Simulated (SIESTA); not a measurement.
Input and output of a relaxation of cell and atoms for Re in a hypothetical double-hcp stacking (P6_3/mmc, 4 atoms in the cell; the real metal is simple hcp, with the same space group) (SIESTA).

Computed with GGA PBE, numerical atomic orbitals TZP, PseudoDojo PBE standard norm-conserving potentials (rewritten from UPF to PSML) in SIESTA.

```yaml
crystal:
  lattice:
    - [2.76833, 0.00000, 0.00000]
    - [-1.38416, 2.39744, 0.00000]
    - [0.00000, 0.00000, 8.94511]
  atoms:
    - { symbol: Re, position: [0.00000, 0.00000, 0.00000] }
    - { symbol: Re, position: [0.00000, 0.00000, 0.50000] }
    - { symbol: Re, position: [0.33333, 0.66667, 0.25000] }
    - { symbol: Re, position: [0.66667, 0.33333, 0.75000] }
```

Reference input (self-consistent single point, DFT, GGA PBE, numerical atomic orbitals TZP, PseudoDojo PBE standard norm-conserving potentials (rewritten from UPF to PSML)): XC.functional = GGA; XC.authors = PBE; potentials = PseudoDojo PBE standard; PAO.BasisSize = TZP; PAO.EnergyShift = 0.01 Ry; MeshCutoff = 400 Ry; kgrid.MonkhorstPack = 11 11 3; OccupationFunction = FD; ElectronicTemperature = 0.05 eV; MaxSCFIterations = 150; SCF.Mixer.Method = Pulay; SCF.Mixer.Weight = 0.25. This run's input differs from it in these lines:

```diff
@@ -42,2 +42,7 @@
 Diag.ParallelOverK           true
+MD.TypeOfRun                 FIRE
+MD.Steps                     40
+MD.MaxForceTol               0.02 eV/Ang
+MD.VariableCell              true
+MD.MaxStressTol              0.05 GPa
 WriteForces                  true
```

Log, with long lists cut:

```
        iscf     Eharris(eV)        E_KS(eV)     FreeEng(eV)     dDmax    Ef(eV) dHmax(eV)
   scf:    1    -9432.693193    -9439.920174    -9439.942320  1.978724 -1.541084  6.477010
   scf:    2    -9444.608930    -9442.403149    -9442.429731  0.244453 -2.007745  3.918747
   scf:    3    -9444.304068    -9443.637975    -9443.661807  0.300485 -2.684507  0.626655
   scf:    4    -9443.678150    -9443.675341    -9443.699627  0.015146 -2.696914  0.023401
   scf:    5    -9443.676163    -9443.675858    -9443.700116  0.005419 -2.695892  0.048887
   scf:    6    -9443.675954    -9443.675918    -9443.700198  0.002764 -2.702005  0.011741
   scf:    7    -9443.675924    -9443.675922    -9443.700202  0.000764 -2.704248  0.004034
   scf:    8    -9443.675921    -9443.675921    -9443.700202  0.000202 -2.704784  0.000634
   scf:    9    -9443.675922    -9443.675922    -9443.700202  0.000041 -2.704948  0.000496
SCF Convergence by DM+H criterion
max |DM_out - DM_in|         :     0.0000406345
max |H_out - H_in|      (eV) :     0.0004956648
SCF cycle converged after 9 iterations

Using DM_out to compute the final energy and forces

siesta: E_KS(eV) =            -9443.6759

siesta: E_KS - E_eggbox =     -9443.6759

siesta: Atomic forces (eV/Ang):
     1   -0.000000   -0.000000   -0.000090
     2   -0.000000    0.000000    0.000090
     3   -0.000031    0.000017   -0.000065
     4    0.000031   -0.000017    0.000065
   Tot   -0.000000    0.000000   -0.000000
   Max    0.000090
   Res    0.000048    sqrt( Sum f_i^2 / 3N )
   Max    0.000090    constrained

Stress tensor Voigt[x,y,z,yz,xz,xy] (kbar):       19.98       20.06        7.93        0.00        0.00        0.08
(Free)E + p*V (eV/cell)    -9444.2926
   [... lines left out ...]
siesta: Pressure (static):        -15.98775227  kBar
siesta: Pressure (total):        -15.98775227  kBar
No target stress found, assuming hydrostatic MD.TargetPressure.
Target stress (kBar)
outcell: Cell volume (Ang**3)        :     59.1275
        iscf     Eharris(eV)        E_KS(eV)     FreeEng(eV)     dDmax    Ef(eV) dHmax(eV)
siesta: Pressure (static):         -0.17659147  kBar
siesta: Pressure (total):         -0.17659147  kBar
outcell: Cell volume (Ang**3)        :     59.1275
siesta: FreeEng =     -9443.701776
   [... lines left out ...]
siesta:     0.000207    0.000004    0.000000
siesta:     0.000004    0.000212    0.000000
siesta:     0.000000    0.000000   -0.000088

siesta: Cell volume =         59.127508 Ang**3

siesta: Pressure (static):
siesta:                Solid            Molecule  Units
siesta:          -0.00000120         -0.00000117  Ry/Bohr**3
siesta:          -0.00011022         -0.00010756  eV/Ang**3
siesta:          -0.17659147         -0.17232560  kBar
```

The run converged. 

Summary of the result:
```
Item                                                                                       Result
------------------------------------  -----------------------------------------------------------
Free energy E − TS                                                                  -9443.7018 eV
Fermi level (on the code's own zero)                                                     -2.70 eV
Pressure                                                                                -0.02 GPa
Final cell                            a = b = 2.7626 Å, c = 8.9463 Å, α = β = 90.00°, γ = 120.00°
Final volume per atom                                                                    14.78 Å³
Relaxation steps                                                                               18
```

The starting cell comes from a database of computed structures (which also holds hypothetical and non-ambient phases and stackings), without a prior relaxation at this level. Its lattice was rescaled by a random factor within 2.5 % of one. Spin polarisation is off. Values carry the incompleteness of an atom-centred basis.

Cost on one core of a shared machine: roughly 6 min.
